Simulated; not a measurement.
Input and output of a self-consistent single point for the (001) slab of MoSi2 (cut from a parent of space group no. 139; 6 atoms in the cell) (unnamed code).

Method of the run: PBE (plane waves, PAW; the unnamed code).

The change in words: vacuum of 4 angstrom (first run: 14 Å). Reference geometry:
```yaml
crystal:
  lattice:
    - [3.19395, 0.00000, 0.00000]
    - [0.00000, 3.19395, 0.00000]
    - [0.00000, 0.00000, 20.48291]
  atoms:
    - { symbol: Si, position: [0.50000, 0.50000, 0.65825] }
    - { symbol: Si, position: [0.00000, 0.00000, 0.34175] }
    - { symbol: Mo, position: [0.00000, 0.00000, 0.59533] }
    - { symbol: Si, position: [0.00000, 0.00000, 0.46759] }
    - { symbol: Si, position: [0.50000, 0.50000, 0.53241] }
    - { symbol: Mo, position: [0.50000, 0.50000, 0.40466] }
```

Reference input (self-consistent single point, DFT, PBE, plane waves, default PAW files): basis.ecutwfc = 420 eV; kpoints.mp_grid.grid = 9 9 1; hamiltonian.xc = pbe; hamiltonian.pseudopotentials = {kind: paw} (the program's default PAW files); scf.occupations.method = gaussian; scf.occupations.width = 0.1 eV. This run's input differs from it in these lines:

Unnamed-code input:
```diff
@@ -4,10 +4,10 @@
     - [0.000000, 3.193950, 0.000000]
-    - [0.000000, 0.000000, 20.482914]
+    - [0.000000, 0.000000, 10.482924]
   atoms:
-    - { symbol: Si, position: [0.500000, 0.500000, 0.658252] }
-    - { symbol: Si, position: [0.000000, 0.000000, 0.341748] }
-    - { symbol: Mo, position: [0.000000, 0.000000, 0.595330] }
-    - { symbol: Si, position: [0.000000, 0.000000, 0.467586] }
-    - { symbol: Si, position: [0.500000, 0.500000, 0.532410] }
-    - { symbol: Mo, position: [0.500000, 0.500000, 0.404664] }
+    - { symbol: Si, position: [0.500000, 0.500000, 0.809214] }
+    - { symbol: Si, position: [0.000000, 0.000000, 0.190786] }
+    - { symbol: Mo, position: [0.000000, 0.000000, 0.686268] }
+    - { symbol: Si, position: [0.000000, 0.000000, 0.436665] }
+    - { symbol: Si, position: [0.500000, 0.500000, 0.563327] }
+    - { symbol: Mo, position: [0.500000, 0.500000, 0.313720] }
 basis:
```

Output (repeated stretches shortened):

```
SCF iter   1: F=—  HF=-12455.375942 eV  |F-HF|=—  |Δ(HF+E_count)|=         —  Δρ=4.85e-3  dr2=1.68e-2  ethr=1.77e-3  ⟨swp⟩=8.4  Hψ=2199  notcnv=0
all-band conjugate gradients solve this SCF's bands
preconditioner: auto → LDOS
SCF iter   2: F=—  HF=-12455.377402 eV  |F-HF|=—  |Δ(HF+E_count)|=   1.46e-3  Δρ=1.14e-3  dr2=2.43e-3  ethr=3.82e-5  ⟨swp⟩=2.5  Hψ=860  notcnv=0  defer=1
   [... lines left out ...]
SCF iter   5: F=—  HF=-12455.377277 eV  |F-HF|=—  |Δ(HF+E_count)|=   6.70e-6  Δρ=9.27e-5  dr2=1.59e-5  ethr=3.12e-7  ⟨swp⟩=2.3  Hψ=613  notcnv=0  defer=1
SCF iter   6: F=—  HF=-12455.377271 eV  |F-HF|=—  |Δ(HF+E_count)|=   5.39e-6  Δρ=2.30e-5  dr2=2.04e-6  ethr=3.61e-8  ⟨swp⟩=2.1  Hψ=672  notcnv=0  defer=1
SCF iter   7: F=—  HF=-12455.377271 eV  |F-HF|=—  |Δ(HF+E_count)|=   1.64e-8  Δρ=6.58e-6  dr2=1.00e-7  ethr=2.27e-10  ⟨swp⟩=9.1  Hψ=2242  notcnv=0
SCF iter   8: F=-12455.377271 eV  HF=-12455.377271 eV  |F-HF|=1.95e-9  |Δ(HF+E_count)|=   3.35e-8  Δρ=1.36e-6  dr2=2.36e-9  ethr=2.27e-10  ⟨swp⟩=4.7  Hψ=1422  notcnv=0
SCF 1 converged in 8 iterations: F = -12455.377271 eV  dr2 = 2.36e-9
Free energy (F): -12455.377271 eV
Internal energy: -12455.357179 eV  (E = F + TS)
E sigma→0 (E₀):  -12455.367225 eV
Entropy (-TS):   -0.020093 eV (-3.349 meV/atom)
Fermi energy:    10.812309 eV
--- Forces (eV/Å), atoms counted from 1 ---
  atom   1  Si     0.00000000     0.00000000    -0.08966147
  atom   2  Si     0.00000000     0.00000000     0.08966147
  atom   3  Mo     0.00000000     0.00000000     0.04620594
  atom   4  Si     0.00000000     0.00000000     0.19904852
  atom   5  Si     0.00000000     0.00000000    -0.19904852
  atom   6  Mo     0.00000000     0.00000000    -0.04620594
--- Stress (GPa, compression-positive) ---
        0.474851       0.000000       0.000000
        0.000000       0.474851       0.000000
        0.000000       0.000000      -3.579108
  P = ⅓ Tr σ = -0.8765 GPa (-8.765 kbar)
  The stress holds the Pulay correction. Without it, at fixed plane waves, as pw.x and ABINIT print it: P = -0.9045 GPa
```

The run converged in 8 iterations. Against the reference run the free energy drops by 17.0 meV/atom and the largest force goes from 0.305 to 0.199 eV/Å.

The starting cell has typed, rounded lattice constants, without a prior relaxation at this level. The slab is cut from that crystal, and its faces are unrelaxed. Its lattice was rescaled by up to half a per cent. Spin polarisation is off.
